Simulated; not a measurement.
## TaN: biaxial strain +0.83 %, plane normal [001], relaxed out of plane

Start from TaN in the rock salt structure (space group Fm-3m, No. 225; a = 4.4175 Å; relaxed with 0.1 eV smearing). Axes: x, y, z lie along the cube axes.

One thing is altered: tensile biaxial strain of 0.83 % in the plane normal to [001], as in epitaxy on a mismatched substrate; the out-of-plane cell vector and the atoms relax.

All numbers come from PBE, scalar-relativistic without spin-orbit coupling. Settings: 22×22×22 k-points, 0.1 eV Fermi–Dirac smearing.

The space group changes from Fm-3m (No. 225) to I4/mmm (No. 139) and the shortest interatomic distance falls by 0.007 Å to 2.202 Å. The energy grows by 3.5 meV/atom and the pressure (mean of the normal stresses, compression positive) goes from zero to -4.1 GPa. The band gap stays zero and the out-of-plane strain amounts to -0.32 %. The ratio −ε⊥/ε∥ comes out as 0.39 and the mean in-plane stress (compression positive) is -6.2 GPa.

Cost of the whole job for the changed cell (relaxation, final SCF and bands): roughly 70 core-seconds.

Stability against distortions was not tested. The final runs are not spin-polarised. This is not the structure that TaN has at room temperature and ambient pressure.
